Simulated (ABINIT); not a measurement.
ABINIT run on Li3Ag (I4/mmm, 4 atoms in the cell): zone-centre phonon calculation.

Method: LDA (PW92), norm-conserving pseudopotentials (PseudoDojo nc-sr-04 LDA standard) (plane waves; ABINIT 10.0.3).

Input:

```
# Li3Ag, PseudoDojo nc-sr-04 LDA standard
pp_dirpath "./"
pseudos "Li.upf, Ag.upf"
acell 4.7139583153 4.7139583153 4.7139583153 Angstrom
rprim
        -0.4460790400    0.4460790400    0.7759039761
         0.4460790400   -0.4460790400    0.7759039761
         0.4460790400    0.4460790400   -0.7759039761
natom 4
ntypat 2
znucl 3 47
typat 1 1 1 2
xred
         0.2500000000    0.7500000000    0.5000000000
         0.7500000000    0.2500000000    0.5000000000
         0.5000000000    0.5000000000    0.0000000000
         0.0000000000    0.0000000000    0.0000000000
ecut 22
occopt 7
tsmear 0.1 eV
nband 19
kptopt 1
ngkpt 5 5 5
nshiftk 1
shiftk 0 0 0
istwfk *1
nstep 50
tolvrs1 1.0e-16
ndtset 2
prtwf1 1
getwfk2 1
kptopt2 2
nqpt2 1
qpt2 0 0 0
tolvrs2 1.0e-09
rfphon2 1
asr 0
```

Output, abridged:

```
--- !BeginCycle
solver: {iscf: 7, nstep: 50, nline: 4, wfoptalg: 0, }
tolerances: {tolvrs: 1.00E-16, }
...

     iter   Etot(hartree)      deltaE(h)  residm     vres2
 ETOT  1  -175.67603719009    -1.757E+02 1.059E-01 8.048E+02
 ETOT  2  -175.81932678628    -1.433E-01 5.312E-03 1.027E+03
 ETOT  3  -176.10504162550    -2.857E-01 2.016E-03 2.813E+01
 ETOT  4  -176.10848845218    -3.447E-03 3.803E-04 9.597E+00
 ETOT  5  -176.11036337647    -1.875E-03 6.740E-05 4.053E-01
   [... 5 lines left out ...]
 ETOT 11  -176.11044060651    -2.558E-12 6.702E-06 3.666E-13
 ETOT 12  -176.11044060650     9.720E-12 1.559E-05 2.899E-15
 ETOT 13  -176.11044060651    -1.876E-12 6.794E-06 1.601E-16
 ETOT 14  -176.11044060650     2.331E-12 1.871E-05 1.404E-17
 At SCF step   14       vres2   =  1.40E-17 < tolvrs=  1.00E-16 =>converged.

 Cartesian components of stress tensor (hartree/bohr^3)
  sigma(1 1)=  2.54886798E-03  sigma(3 2)=  0.00000000E+00
  sigma(2 2)=  2.54886798E-03  sigma(3 1)=  0.00000000E+00
  sigma(3 3)=  2.55947528E-03  sigma(2 1)=  0.00000000E+00

 ----iterations are completed or convergence reached----

 reduced coordinates (array xred) for    4 atoms
       0.250000000000      0.750000000000      0.500000000000
       0.750000000000      0.250000000000      0.500000000000
       0.500000000000      0.500000000000      0.000000000000
       0.000000000000      0.000000000000      0.000000000000
 cartesian forces (eV/Angstrom) at end:
    1     -0.00000000000000    -0.00000000000000    -0.00000000000000
   [... lines left out ...]
 Fermi (or HOMO) energy (hartree) =   0.12586   Average Vxc (hartree)=  -0.33796
total_energy        : -1.76110440606503E+02
-Cartesian components of stress tensor (GPa)         [Pressure= -7.5094E+01 GPa]
 Unit cell volume ucvol=  4.3656149E+02 bohr^3
   [... lines left out ...]
 Phonon energies in Hartree :
  -2.130859E-05 -2.130859E-05 -1.772043E-05  7.510132E-04  7.718121E-04
   7.718121E-04  1.373082E-03  1.484965E-03  1.484965E-03  1.652749E-03
   1.652749E-03  1.789341E-03
 Phonon frequencies in cm-1    :
- -4.676694E+00 -4.676694E+00 -3.889184E+00  1.648283E+02  1.693932E+02
-  1.693932E+02  3.013567E+02  3.259122E+02  3.259122E+02  3.627365E+02
-  3.627365E+02  3.927150E+02

 Calculation completed.
```

The ground-state SCF converged in 14 iterations, but the cutoff of 22 Ha is far too low for these pseudopotentials. The pressure of -75 GPa is an artefact of it: the same cell at 43 Ha gives -1.9 GPa, and a free energy of -4798.92 eV. The frequencies below belong to the low cutoff too and shouldn't be taken as converged.

Summary of the result:
| Quantity | Result |
|---|---|
| Free energy E − TS | -4792.21 eV |
| Fermi level (on the code's own zero) | 3.42 eV |
| Pressure | -75.09 GPa |
| Zone-centre frequencies (cm⁻¹; negative means imaginary; no sum rule applied) | -5, -5, -4, 165, 169, 169, 301, 326, 326, 363, 363, 393 |

The starting cell comes from a database of computed structures (which also holds hypothetical and non-ambient phases and stackings), without a prior relaxation at this level. Its lattice was rescaled by up to half a per cent.

Cost on one core of a shared machine: roughly 3 min.
